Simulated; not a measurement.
A run: Hf with a change (tensor shear ε_xz = −3.81 %); plane-wave PAW DFT at the PBE level (420 eV), no spin-orbit coupling.

Input:

Input:
```yaml
crystal:
  lattice:
    - [3.2039967146, 0, -0.1220722748]
    - [-1.6019983573, 2.7747425485, 0.0610361374]
    - [-0.1932648571, 0, 5.0725684289]
  atoms:
    - { symbol: Hf, position: [0.3333333333, 0.6666666667, 0.75] }
    - { symbol: Hf, position: [0.6666666667, 0.3333333333, 0.25] }
basis: { ecutwfc: 420, ecutrho_ratio: 4, xc_grid: 2, fft_grid_basis: typed }
kpoints: { mp_grid: { grid: [21, 21, 12] } }
hamiltonian:
  xc: pbe
  dispersion: none
  pseudopotentials: { kind: paw }
scf: { occupations: { method: fermi_dirac, width: 0.1 }, convergence: { dr2_threshold: 0.0000000002 } }
relax: { f_tol: 0.005, max_steps: 50 }
output: { forces: true, stress: true }
checkpoint: { write: state.ck, write_every: 1000 }
```

Output (explanatory and most iteration lines left out):

```
Relaxation: its limit of steps is 50 (relax.max_steps)
Pseudopotential: Hf, paw, valence charge 26
Crystal: 2 atoms, lattice volume = 45.031 Å³
Basis set: ecut = 420 eV, 889 PW (Γ), exchange–correlation on 48×48×72 points (8 copies of the dense FFT grid, shifted against one another)
Bands: 32, of which v1, the nominal top of the filled ones, is band 26 counted from 1 (25 counted from 0)
Symmetry: 4 space group operations
Space group: C2/c (ITA 15), of the structure as read, at distance tolerance 3.6e-5 Å
k-points: 1397 of 5292
Functional: x = pbe(κ = 0.804, μ = 0.2195149727645171), c = pbe(β = 0.06672455060314922)
SCF iter   1: F=—  HF=-31442.710188 eV  |F-HF|=—  |Δ(HF+E_count)|=         —  Δρ=2.98e-3  dr2=2.06e-3  ethr=1.77e-3  ⟨swp⟩=4.6  Hψ=147805  notcnv=0
SCF iter   2: F=—  HF=-31442.710449 eV  |F-HF|=—  |Δ(HF+E_count)|=   2.61e-4  Δρ=1.86e-3  dr2=9.06e-4  ethr=3.96e-6  ⟨swp⟩=2.5  Hψ=83287  notcnv=0
SCF 1 converged in 9 iterations: F = -31442.710616 eV  dr2 = 7.42e-12
relax step   1: F+E_penalty+E_count = -31442.71061599 eV  Δ(F+E_penalty+E_count) = +0.000e0 eV  max|allowed force component| = 3.410e-2 eV/Å  Δτ_max = 0.0000 Å  (9 SCF iters, accepted)
Crystal: 2 atoms, lattice volume = 45.031 Å³
SCF iter   1: F=—  HF=-31442.710767 eV  |F-HF|=—  |Δ(HF+E_count)|=         —  Δρ=1.13e-3  dr2=3.38e-4  ethr=6.49e-7  ⟨swp⟩=2.0  Hψ=136944  notcnv=0
SCF iter   2: F=—  HF=-31442.710725 eV  |F-HF|=—  |Δ(HF+E_count)|=   4.13e-5  Δρ=6.50e-4  dr2=1.33e-4  ethr=6.49e-7  ⟨swp⟩=1.0  Hψ=44704  notcnv=0
SCF 2 converged in 7 iterations: F = -31442.710734 eV  dr2 = 1.20e-10
relax step   2: F+E_penalty+E_count = -31442.71073437 eV  Δ(F+E_penalty+E_count) = -1.184e-4 eV  max|allowed force component| = 2.683e-2 eV/Å  Δτ_max = 0.0157 Å  (7 SCF iters, accepted)
Crystal: 2 atoms, lattice volume = 45.031 Å³
SCF iter   1: F=—  HF=-31442.710902 eV  |F-HF|=—  |Δ(HF+E_count)|=         —  Δρ=4.94e-4  dr2=6.46e-5  ethr=1.24e-6  ⟨swp⟩=2.5  Hψ=82190  notcnv=0
SCF iter   2: F=—  HF=-31442.710921 eV  |F-HF|=—  |Δ(HF+E_count)|=   1.92e-5  Δρ=2.84e-4  dr2=2.55e-5  ethr=1.24e-7  ⟨swp⟩=1.0  Hψ=55880  notcnv=0
SCF 3 converged in 7 iterations: F = -31442.710918 eV  dr2 = 3.83e-11
relax step   3: F+E_penalty+E_count = -31442.71091800 eV  Δ(F+E_penalty+E_count) = -1.836e-4 eV  max|allowed force component| = 3.864e-5 eV/Å  Δτ_max = 0.0068 Å  (7 SCF iters, accepted)
SCF converged after 7 iterations
Free energy (F): -31442.710918 eV
Internal energy: -31442.650109 eV  (E = F + TS)
E sigma→0 (E₀):  -31442.680513 eV
Entropy (-TS):   -0.060809 eV (-30.405 meV/atom)
Fermi energy:    19.719965 eV
--- Forces (eV/Å), atoms counted from 1 ---
  atom   1  Hf    -0.00000000    -0.00003864     0.00000000
  atom   2  Hf     0.00000000     0.00003864    -0.00000000
--- Stress (GPa, compression-positive) ---
        0.066835       0.000000       3.585480
        0.000000      -0.160101      -0.000000
        3.585480      -0.000000       0.476589
  P = ⅓ Tr σ = 0.1278 GPa (1.278 kbar)
--- Relaxed structure (3 steps of the walk, 3 accepted, 0 SCFs on fresh bases) ---
  atoms:
    - { symbol: Hf, position: [0.3349268203608184, 0.6698536407216369, 0.7500000000000001] }
    - { symbol: Hf, position: [0.6650731796391814, 0.33014635927836294, 0.25000000000000006] }
```

The cells carry an imposed strain or load. No phonon test of stability was made. All final runs are without spin polarisation. The cell was made from Hf in the hcp (Mg type) structure (space group P6_3/mmc, No. 194) by this change: tensor shear ε_xz = −3.81 %.
